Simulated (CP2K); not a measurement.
CP2K run on SiOs (P2_13, 8 atoms in the cell): self-consistent single point

Level of theory: LDA (Pade form), GPW, DZVP-MOLOPT-SR-GTH basis, GTH-PADE potentials (GTH_POTENTIALS) run with CP2K.

The input file:

```
&GLOBAL
  PROJECT bulk
  RUN_TYPE ENERGY_FORCE
  PRINT_LEVEL MEDIUM
&END GLOBAL
&FORCE_EVAL
  METHOD Quickstep
  STRESS_TENSOR ANALYTICAL
  &DFT
    BASIS_SET_FILE_NAME BASIS_MOLOPT
    POTENTIAL_FILE_NAME GTH_POTENTIALS
    &QS
      METHOD GPW
      EPS_DEFAULT 1E-11
    &END QS
    &MGRID
      CUTOFF 500
      REL_CUTOFF 40
      NGRIDS 5
    &END MGRID
    &SCF
      SCF_GUESS ATOMIC
      EPS_SCF 1E-7
      MAX_SCF 100
      ADDED_MOS 14
      &DIAGONALIZATION
        ALGORITHM STANDARD
      &END DIAGONALIZATION
      &MIXING
        METHOD BROYDEN_MIXING
        ALPHA 0.3
        NBUFFER 12
        BETA 1.5
      &END MIXING
    &END SCF
    &KPOINTS
      SCHEME MONKHORST-PACK 6 6 6
      GAMMA_CENTERED T
    &END KPOINTS
    &XC
      &XC_FUNCTIONAL PADE
      &END XC_FUNCTIONAL
    &END XC
    &PRINT
      &MO
        EIGENVALUES T
        OCCUPATION_NUMBERS T
        NDIGITS 8
        FILENAME mo
        &EACH
          QS_SCF 0
        &END EACH
        ADD_LAST NUMERIC
      &END MO
      &MULLIKEN ON
      &END MULLIKEN
    &END PRINT
  &END DFT
  &SUBSYS
    &CELL
      ABC 4.76599000 4.76599000 4.76599000
      ALPHA_BETA_GAMMA 90.00000000 90.00000000 90.00000000
      PERIODIC XYZ
    &END CELL
    &COORD
      Si       0.78524451     1.59775049     3.16823951
      Si       1.59775049     3.16823951     0.78524451
      Si       3.16823951     0.78524451     1.59775049
      Si       3.98074549     3.98074549     3.98074549
      Os       4.18058345     2.96840155     1.79758845
      Os       2.96840155     1.79758845     4.18058345
      Os       1.79758845     4.18058345     2.96840155
      Os       0.58540655     0.58540655     0.58540655
    &END COORD
    &KIND Si
      BASIS_SET DZVP-MOLOPT-SR-GTH-q4
      POTENTIAL GTH-PADE-q4
    &END KIND
    &KIND Os
      BASIS_SET DZVP-MOLOPT-SR-GTH-q16
      POTENTIAL GTH-PADE-q16
    &END KIND
  &END SUBSYS
  &PRINT
    &FORCES ON
    &END FORCES
    &STRESS_TENSOR ON
    &END STRESS_TENSOR
  &END PRINT
&END FORCE_EVAL
```

The program printed (abridged):

```
 GLOBAL| Method name                                                        CP2K
 GLOBAL| Project name                                                       bulk
 GLOBAL| Run type                                                   ENERGY_FORCE

 CELL| Volume [angstrom^3]:                                           108.257846
 CELL| Vector a [angstrom]:       4.766     0.000     0.000   |a| =     4.765990
 CELL| Vector b [angstrom]:       0.000     4.766     0.000   |b| =     4.765990
 CELL| Vector c [angstrom]:       0.000     0.000     4.766   |c| =     4.765990
 CELL| Angle (b,c), alpha [degree]:                                    90.000000
 CELL| Angle (a,c), beta  [degree]:                                    90.000000
 CELL| Angle (a,b), gamma [degree]:                                    90.000000
 CELL| Numerically orthorhombic:                                             YES
 CELL| Periodicity                                                           XYZ

 DFT| Spin restricted Kohn-Sham (RKS) calculation                            RKS
 DFT| Multiplicity                                                             1
 DFT| Number of spin states                                                    1
 DFT| Charge                                                                   0
 DFT| XC density smoothing                                                  NONE
 DFT| XC derivatives                                                          PW

 QS| Method:                                                                 GPW
 QS| Density plane wave grid type                        NON-SPHERICAL FULLSPACE
 QS| Number of grid levels:                                                    5
 QS| Density cutoff [a.u.]:                                                250.0
 QS| Multi grid cutoff [a.u.]: 1) grid level                               250.0
   [... lines left out ...]
 BRILLOUIN| Wavefunction type                                            COMPLEX
 BRILLOUIN| List of Kpoints [2 Pi/Bohr]                                      112
 BRILLOUIN| Number           Weight            X              Y              Z
 BRILLOUIN|     1           0.00926       -0.33333       -0.33333       -0.33333
 BRILLOUIN|     2           0.00926       -0.33333       -0.33333       -0.16667
 BRILLOUIN|     3           0.00926       -0.33333       -0.33333        0.00000
   [... 109 lines left out ...]
 *******************************************************************************

 Extrapolation method: initial_guess

 Re-scaling the density matrix to get the right number of electrons
                  # Electrons              Trace(P)               Scaling factor
                           80                80.000                        1.000

 Number of electrons:                                                         80
 Number of occupied orbitals:                                                 40
 Number of molecular orbitals:                                                54

 Number of orbital functions:                                                156
 Number of independent orbital functions:                                    156
 SCF WAVEFUNCTION OPTIMIZATION

  Step     Update method      Time    Convergence         Total energy    Change
     1 NoMix/Diag. 0.30E+00      -     1.20554077      -385.7168172298 -3.86E+02
     2 Broy./Diag. 0.30E+00      -     0.01158544      -382.9655942544  2.75E+00
     3 Broy./Diag. 0.30E+00      -     0.04011952      -383.3220462664 -3.56E-01
     4 Broy./Diag. 0.30E+00      -     0.00336496      -383.5505960760 -2.29E-01
     5 Broy./Diag. 0.30E+00      -     0.00421214      -383.2867850134  2.64E-01
     6 Broy./Diag. 0.30E+00      -     0.00231176      -383.1980531446  8.87E-02
     7 Broy./Diag. 0.30E+00      -     0.00016328      -383.2373652296 -3.93E-02
   [... 3 lines left out ...]
    11 Broy./Diag. 0.30E+00      -     0.00000273      -383.2426477510 -4.40E-04
    12 Broy./Diag. 0.30E+00      -     0.00000326      -383.2426532271 -5.48E-06
    13 Broy./Diag. 0.30E+00      -     0.00000012      -383.2426491586  4.07E-06
    14 Broy./Diag. 0.30E+00      -     0.00000015      -383.2426513346 -2.18E-06
    15 Broy./Diag. 0.30E+00      -     7.9148E-09      -383.2426525781 -1.24E-06
  *** SCF run converged in    15 steps ***

  Electronic density on regular grids:        -80.0000000000       -0.0000000000
  Core density on regular grids:               79.9999999992       -0.0000000008
  Total charge density on r-space grids:       -0.0000000008
  Total charge density g-space grids:          -0.0000000008

  Overlap energy of the core charge distribution:               0.00000000614607
  Self energy of the core charge distribution:               -596.54171351343177
  Core Hamiltonian energy:                                    133.79633313461332
  Hartree energy:                                             122.78650183880640
  Exchange-correlation energy:                                -43.28377404426841

  Total energy:                                              -383.24265257813443

                     Mulliken Population Analysis

 #  Atom  Element  Kind  Atomic population                           Net charge
       1     Si       1          3.968942                              0.031058
       2     Si       1          3.968942                              0.031058
       3     Si       1          3.968942                              0.031058
       4     Si       1          3.968942                              0.031058
       5     Os       2         16.031058                             -0.031058
       6     Os       2         16.031058                             -0.031058
       7     Os       2         16.031058                             -0.031058
       8     Os       2         16.031058                             -0.031058
 # Total charge                             80.000000                  0.000000

 ENERGY| Total FORCE_EVAL ( QS ) energy [hartree]           -383.242653460523115

 FORCES| Atomic forces [hartree/bohr]
 FORCES|   Atom     x               y               z               |f|
 FORCES|      1  3.65198442E-03 -3.65196713E-03  3.65197662E-03   6.32540808E-03
 FORCES|      2 -3.65198297E-03  3.65197078E-03  3.65197543E-03   6.32540866E-03
 FORCES|      3  3.65198916E-03  3.65196783E-03 -3.65197290E-03   6.32540907E-03
 FORCES|      4 -3.65198848E-03 -3.65197104E-03 -3.65197370E-03   6.32541099E-03
 FORCES|      5  4.63865280E-03 -4.63866840E-03  4.63866406E-03   8.03439784E-03
 FORCES|      6 -4.63867278E-03  4.63866716E-03  4.63864868E-03   8.03439978E-03
 FORCES|      7  4.63866952E-03  4.63865322E-03 -4.63866852E-03   8.03440130E-03
 FORCES|      8 -4.63865168E-03 -4.63865243E-03 -4.63864968E-03   8.03437966E-03
 FORCES| Sum    -9.17321774E-14 -1.14103171E-13 -1.72972747E-13
 FORCES| Total atomic force                                       2.26613983E-13

 STRESS| Analytical stress tensor [bar]
 STRESS|                        x                   y                   z
 STRESS|      x       -1.82013402622E+05   4.26411867551E-02  -3.37658766019E-03
 STRESS|      y        4.26411867551E-02  -1.82013403879E+05  -1.14933145120E-02
 STRESS|      z       -3.37658766019E-03  -1.14933145120E-02  -1.82013446042E+05
 STRESS| 1/3 Trace                                            -1.82013417514E+05
```

The run converged in 15 iterations.

The starting cell comes from a database of computed structures (which also holds hypothetical and non-ambient phases and stackings), without a prior relaxation at this level. Values carry the incompleteness of an atom-centred basis. With a pressure of about -18 GPa the cell is away from its equilibrium volume at this level.

Cost on one core of a shared machine: roughly 2 min.
